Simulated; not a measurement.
Formation energies of neutral defects against the elements (graphite for carbon, diatomic gases, S8), in zinc-blende BP (eV), each at one geometry relaxed with PBE and evaluated with PBE, r2SCAN. Set-up: 64-site cell; 2×2×2 shifted k-points; no spin–orbit coupling; no Hubbard U; energies good to tenths of an eV; the extra electron of neutral Si on the B site sits in the conduction band, and no band-filling correction is taken.

```json
[
 {"defect": "N on the P site", "x: PBE (eV)": "1.38", "y: r2SCAN (eV)": "1.53"},
 {"defect": "Si on the B site", "x: PBE (eV)": "2.68", "y: r2SCAN (eV)": "2.82"},
 {"defect": "Sn on the P site", "x: PBE (eV)": "3.90", "y: r2SCAN (eV)": "3.90"},
 {"defect": "Ti on the B site", "x: PBE (eV)": "4.03", "y: r2SCAN (eV)": "3.90"},
 {"defect": "In on the B site", "x: PBE (eV)": "4.61", "y: r2SCAN (eV)": "4.45"},
 {"defect": "Ga on the B site", "x: PBE (eV)": "2.09", "y: r2SCAN (eV)": "?"}
]
```

**Question.** Fit a straight line to the 5 complete rows and predict the last.

**Answer.** Means: x = 3.320, y = 3.320; Sxx = 6.678, Sxy = 5.999. Slope 5.999 / 6.678 = 0.90, intercept 3.320 − 0.90 × 3.320 = 0.33 eV; the rows scatter by 0.07 eV about the line, and R² = 1.00. Prediction: 0.33 + 0.90 × 2.09 = 2.21 eV. The calculation gave 1.92 eV, 0.29 eV below the line, outside twice its scatter.
